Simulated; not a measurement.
Related cells compared by their band gap.

Cell A: LiNbO3 (R-3c), 10 atoms in the cell; this is a cell from a database of computed structures that this text hasn't matched to a measured one; spin state with r2SCAN: run without spin, k-point mesh 8×8×8 on the run's own vectors.
```
LiNbO3
1.0
   -2.59221     4.48984     0.00000
   -5.18443     0.00000     0.00000
   -2.59221     1.49661     4.56281
Li Nb O
2 2 6
Direct
  0.25000   0.25000   0.25000
  0.75000   0.75000   0.75000
  0.50000   0.50000   0.50000
  0.00000   0.00000   0.00000
  0.12845   0.75000   0.75000
  0.87155   0.25000   0.25000
  0.75000   0.37155   0.75000
  0.25000   0.62845   0.25000
  0.37155   0.12845   0.75000
  0.62845   0.87155   0.25000
```

Cell B: LiNbO3 (R3c), 10 atoms in the cell; spin state with r2SCAN: run without spin, k-point mesh 8×8×8 on the run's own vectors.
```xyz
10
Lattice="-2.5686 4.4489 0.0000 -5.1372 0.0000 0.0000 -2.5686 1.4830 4.6283" Properties=species:S:1:pos:R:3 pbc="T T T"
Li    -2.5686     1.4830     0.7245
Li    -7.7058     4.4489     3.0387
Nb    -7.7058     4.4489     0.0119
Nb    -5.1372     2.9660     2.3260
O     -5.7898     4.4036     3.7637
O     -3.5659     2.8123     3.7637
O     -6.0559     1.6820     3.7637
O     -6.7871     3.1650     1.4496
O     -4.4846     1.4376     1.4496
O     -4.1399     4.2953     1.4496
```

Plane-wave PAW calculations with the program, its default PAW set, cutoff 420 eV, 500 eV for r2SCAN. The structures are at rest with r2SCAN; other levels are single points on them. HSE06 runs on coarser k-point meshes, its gaps mended by the r2SCAN difference between the two meshes. Neutral cells; Fermi-Dirac smearing of at most 0.05 eV in the solids, energies taken to zero width. The lattices are those relaxed with r2SCAN, so at other levels the solids can be strained, which adds to the spread. Cells are local rest points, mostly with their start's symmetry. No Hubbard U is applied. Spin-orbit coupling is left out. A dispersion term ran beside these levels; it doesn't touch the electrons. Gaps are highest filled to lowest empty Kohn-Sham level on the run's k-point mesh, states of defects and surfaces included; edges off the mesh make the true gap smaller, and under 0.08 eV counts as none.

**Question.** Give the band gap (eV) at the level HSE06, cell by cell.

**Answer.** 
```json
[
 {"system": "A", "HSE06": "3.95"},
 {"system": "B", "HSE06": "5.03"}
]
```

With HSE06 the value of B exceeds that of A by 1.08 eV.

**Question.** How do the other levels compare?

**Answer.** 
```csv
cell,r2SCAN
A,2.98 (indirect)
B,4.00 (indirect)
```

With r2SCAN the value of B exceeds that of A by 1.02 eV.
